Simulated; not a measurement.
ZnSnP2 (I-42d, No. 122, 8 atoms in the cell; start mp-4175), treated with PBE (PAW).

Run with plane-wave cutoff 520 eV, 8×8×8 k mesh, Fermi–Dirac smearing 0.01 eV, scalar-relativistic PAW data made under PBE.

Cell (relaxed at this level):

```cif
data_P4Sn2Zn2
_chemical_formula_sum 'Zn2 Sn2 P4'
_space_group_name_H-M_alt 'P 1'
_space_group_IT_number 1
_cell_length_a 6.99631
_cell_length_b 6.99631
_cell_length_c 6.99631
_cell_angle_alpha 131.899
_cell_angle_beta 131.899
_cell_angle_gamma 70.388
loop_
_space_group_symop_operation_xyz
  'x, y, z'
loop_
_atom_site_label
_atom_site_type_symbol
_atom_site_fract_x
_atom_site_fract_y
_atom_site_fract_z
_atom_site_occupancy
Zn1 Zn 0.75000 0.25000 0.50000 1
Zn2 Zn 0.00000 0.00000 0.00000 1
Sn1 Sn 0.25000 0.75000 0.50000 1
Sn2 Sn 0.50000 0.50000 0.00000 1
P1 P 0.37500 0.35273 0.47773 1
P2 P 0.64727 0.12500 0.02227 1
P3 P 0.87500 0.89727 0.52227 1
P4 P 0.10273 0.62500 0.97773 1
```

Task: Give the computed bulk modulus B0.

Result: 
- bulk modulus B0: 65.1 GPa

Note: the bulk modulus is −V dP/dV from two relaxed cells at ±2 % in volume; the relaxation could not lower the start's symmetry, so the cell can be a saddle point above a distorted one.

Spin–orbit coupling is not included.

A start named mp-… is a Materials Project structure, which need not be a measured phase.
